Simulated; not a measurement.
Consider MgSe in the rock salt structure (space group Fm-3m, No. 225).

```xyz
2
Lattice="0.0000 2.7248 2.7248 2.7248 0.0000 2.7248 2.7248 2.7248 0.0000" Properties=species:S:1:pos:R:3 pbc="T T T"
Mg     0.0000     0.0000     0.0000
Se     2.7248     2.7248     2.7248
```

Cartesian axes are those of the cell as printed.

Method: PBEsol, PAW, 420 eV (no spin-orbit coupling).

For the base:

| Item | Result |
|---|---|
| Smallest direct gap | 2.50 eV |
| Valence-band top at Γ | 0.00, 0.00, 0.00 eV |

One thing is altered: a pure shear with ε_xy = ε_yx = 0.0114, atoms relaxed at fixed cell.

### Question
How does this affect the smallest direct gap?

### Answer
The smallest direct gap decreases by 0.119 eV, from 2.50 eV to 2.39 eV.

### Question
How does this affect the valence-band top at Γ?

### Answer
The valence-band top at Γ (three highest levels, from the VBM) becomes 0.00, -0.11, -0.22 eV (base: 0.00, 0.00, 0.00 eV).

### Question
Predict the new stress.

### Answer
The stress (xx, yy, zz, yz, xz, xy; compression positive) is (0.03, 0.03, -0.01, 0.00, 0.00, -0.98) GPa.

The cells carry an imposed strain or load. Whether these cells are dynamically stable was not tested.
